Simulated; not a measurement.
Thickness series in RbBr

Take RbBr in the rock salt structure (space group Fm-3m, No. 225) as the base.

```xyz
2
Lattice="0.0000 3.5089 3.5089 3.5089 0.0000 3.5089 3.5089 3.5089 0.0000" Properties=species:S:1:pos:R:3 pbc="T T T"
Rb     0.0000     0.0000     0.0000
Br     3.5089     3.5089     3.5089
```

Cartesian axes are those of the cell as printed.

Free-standing slabs (2 atom(s) a layer) normal to the z axis with 15 Å of vacuum; in-plane cell held at bulk.

The values are results of PBE, PAW, 420 eV (spin-orbit coupling left out), not measurements.

Computed cases, in order: 1 layer; 2 layers; 3 layers; 4 layers; 5 layers; 6 layers; 7 layers.

Problem. Between which two neighbouring cases does the gap turn between direct and indirect?

Solution. Between 1 layer (4.06 eV, indirect, M → Γ) and 2 layers (4.23 eV, direct at Γ). The whole series: 1 layer: 4.06 eV, indirect, M → Γ; 2 layers: 4.23 eV, direct at Γ; 3 layers: 4.19 eV, direct at Γ; 4 layers: 4.18 eV, direct at Γ; 5 layers: 4.17 eV, direct at Γ; 6 layers: 4.16 eV, direct at Γ; 7 layers: 4.15 eV, direct at Γ.

No phonon test of stability was made. Labels are those of the standard path for the cell's own space group.
